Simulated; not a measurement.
A junction of ZnS and CdS (wurtzite type) with the (11-20) plane, the lattice of CdS, plain interfaces has a valence offset of -0.23 eV and a conduction offset of -0.20 eV (CdS less ZnS; cell of 7/7 layers).

Plane-wave PAW runs of the program at 420 eV without spin–orbit coupling: superlattices relaxed at PBE give the line-up of the potential, and HSE06 the edges of the strained bulks, on coarser meshes and at the points of PBE's edges. Conduction edges are the lowest valleys, and lattices are PBE's, which mostly lie over measured ones. Materials are held in the type named, stable or not, and perovskites are cubic and untilted by symmetry.

The pair is picked from cases where an offset moves by 0.05 eV or more. The in-plane cell is 7.27 × 6.83 Å on CdS and 6.66 × 6.31 Å on ZnS; the layers are held coherent at this large mismatch, where real ones would soon relax through dislocations.

Question: How do they change on going to the lattice of ZnS, all else kept?

Answer: The valence offset moves by +0.34 eV to +0.11 eV, and the conduction offset moves by -0.87 eV to -1.07 eV; the alignment goes from staggered or broken to straddling.
